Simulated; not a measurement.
# Fluorite HgF2

Computed with r²SCAN (PAW).

Settings: plane-wave cutoff 500 eV, 12×12×1 k mesh (along the axes of the cell as run), gaussian smearing 0.02 eV, scalar-relativistic PAW data made under PBE.

Cell: relaxed at this level.

```
Item                                 Result
--------------------------------  ---------
surface energy of the (111) face  0.38 J/m²
ionisation potential of the slab    8.15 eV
```

The slab of 18 atoms is relaxed and unreconstructed.

Spin–orbit coupling is not included; it can shift volumes and moduli of such heavy elements.

The computed numbers hold no vibrational or temperature effects.

The program is a first-principles code.
